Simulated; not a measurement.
The parent structure is NbN in the rock salt structure (space group Fm-3m, No. 225).

```
CELL_PARAMETERS angstrom
      0.00000     2.20579     2.20579
      2.20579     0.00000     2.20579
      2.20579     2.20579     0.00000
ATOMIC_POSITIONS crystal
  N  0.00000 0.00000 0.00000
  Nb 0.50000 0.50000 0.50000
```

The values are results of r2SCAN, PAW, 500 eV (scalar-relativistic without spin-orbit coupling), earlier PAW set, not measurements.

Before the change:

```
Item                   Value
-------------------  -------
Lattice parameter a  4.412 Å
Band gap                zero
```

Perturbation: hydrostatic tension (pressure −1 GPa).

What happens to the lattice parameter a?

The lattice parameter a goes up by 0.0046 Å (4.412 Å → 4.416 Å).

Estimate the effect on the band gap.

The band gap remains zero.

Load acts through the strain it causes; cell and atoms are relaxed under it. Whether these cells are dynamically stable was not tested. All final runs are without spin polarisation.
